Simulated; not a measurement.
**What La vacancy, symmetric start does to LaAlO3**

Start from a 10-atom supercell of LaAlO3 (space group R-3c, No. 167; a = 5.413 Å, c = 13.193 Å (hexagonal axes)) at its relaxed geometry.

It is then changed as follows: a neutral La vacancy, symmetric start, atoms relaxed at fixed cell.

All numbers come from PBE/PAW, spin-orbit coupling left out. k-mesh 6×6×6 (Γ-centred); smearing 0.01 eV (Fermi–Dirac).

The pressure goes from zero to -6.4 GPa and the energy gained by relaxation amounts to 0.17 eV. The largest displacement of a host atom from its site in the perfect cell is 0.21 Å and the mean distance from the defect site to its nearest host atoms goes up by 0.21 Å, from 2.50 Å to 2.71 Å.

Final structure:

```
CELL_PARAMETERS angstrom
      2.70656     1.56263     4.39782
     -2.70656     1.56263     4.39782
      0.00000    -3.12526     4.39782
ATOMIC_POSITIONS crystal
  La 0.75000 0.75000 0.75000
  Al 0.00024 0.00024 0.00024
  Al 0.49976 0.49976 0.49976
  O  0.75024 0.74976 0.25000
  O  0.25000 0.75024 0.74976
  O  0.74976 0.25000 0.75024
  O  0.24964 0.25036 0.75000
  O  0.75000 0.24964 0.25036
  O  0.25036 0.75000 0.24964
```

Other magnetic orders, which the real material may have, were not ruled out. The cell is small, so the values are those of an ordered compound at a high defect concentration; dilute-limit values will differ. The mesh was chosen for an insulator and is coarse for the gapless case. The defect started on the symmetric site and kept its symmetry, so it may sit on a saddle. The defect cell is spin-polarised and ends with 3.0 μB.
